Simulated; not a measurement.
The parent structure is ZnSiP2 in the chalcopyrite structure (space group I-42d, No. 122).

```xyz
8
Lattice="-2.6888 2.6888 5.2330 2.6888 -2.6888 5.2330 2.6888 2.6888 -5.2330" Properties=species:S:1:pos:R:3 pbc="T T T"
Zn     0.0000     2.6888     2.6165
Zn     0.0000     0.0000     0.0000
Si     2.6888     0.0000     2.6165
Si     0.0000     0.0000     5.2330
P      1.3444     1.4348    -1.3083
P      1.3444     1.2540     3.9248
P      3.9428     1.3444     1.3083
P     -1.2540     1.3444     6.5413
```

Cartesian axes are those of the cell as printed.

Computed with r2SCAN/PAW, spin-orbit coupling left out.

Strains are applied to the cell and any free atomic positions relax; under biaxial strain the out-of-plane vector relaxes too; under stress the whole cell relaxes.

One change was made to it. Results:

```tsv
quantity	base	after
gap character	direct at Γ	indirect, Γ → k = (0.111, 0.111, -0.111) in the run's primitive reciprocal basis
band gap	1.55 eV	0.60 eV
valence-band top at Γ (three highest levels, from the VBM)	0.00, -0.13, -0.13 eV	0.00, -0.70, -0.70 eV
volume per atom	18.92 Å³	18.34 Å³
```

Q: What was done to the base?
A. uniaxial strain ε_zz = −0.49 %
B. biaxial strain −3.56 %, plane normal [001], relaxed out of plane
C. uniaxial strain ε_zz = −2.25 %
D. uniaxial strain ε_xx = +5.37 %
E. uniaxial stress, 8 GPa compression along z

A: E, uniaxial stress, 8 GPa compression along z. For comparison, the band gap in the other runs: biaxial strain −3.56 %, plane normal [001], relaxed out of plane gives 1.42 eV; uniaxial strain ε_xx = +5.37 % gives 1.50 eV; uniaxial strain ε_zz = −2.25 % gives 1.33 eV; uniaxial strain ε_zz = −0.49 % gives 1.51 eV.

Beyond what the load breaks, stability against distortions was not tested. k-point labels follow each cell's own Brillouin zone.
